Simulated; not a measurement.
## How far PBE and PBEsol part for Ir, biaxial strain −0.74 %, plane normal [001], relaxed out of plane

Consider Ir in the fcc (Cu type) structure (space group Fm-3m, No. 225; a = 3.8716 Å; relaxed with 0.1 eV smearing). Axes: x, y, z lie along the cube axes.

(Cell as relaxed with PBE.)

Levels (PAW): PBE (420 eV, scalar-relativistic without spin-orbit coupling); PBEsol (420 eV, without spin-orbit coupling).

Each level relaxes its own structure.

| base | PBE | PBEsol |
|---|---|---|
| volume per atom | 14.51 Å³ | 14.06 Å³ |
| lattice parameter a | 3.872 Å | 3.831 Å |
| band gap | zero | zero |

One thing is altered: compressive biaxial strain of 0.74 % in the plane normal to [001], as in epitaxy on a mismatched substrate; the out-of-plane cell vector and the atoms relax.

```json
[
 {"quantity": "mean in-plane stress (compression positive)", "PBE": "+4.8 GPa", "PBEsol": "…"},
 {"quantity": "out-of-plane strain", "PBE": "+0.59 %", "PBEsol": "…"},
 {"quantity": "shortest interatomic distance", "PBE": "2.717 Å", "PBEsol": "…"}
]
```

Question: Given the PBE results, estimate those of PBEsol.

Answer: 
- mean in-plane stress (compression positive), PBEsol: +5.3 GPa
- out-of-plane strain, PBEsol: +0.60 %
- shortest interatomic distance, PBEsol: 2.689 Å

PBE's in-plane stress lies 0.5 GPa below PBEsol's; PBE's shortest interatomic distance lies 0.028 Å above PBEsol's (1.1 %). Neither level is exact; PBEsol is the comparison here, not a measurement.

No phonon test of stability was made. The final runs are not spin-polarised.
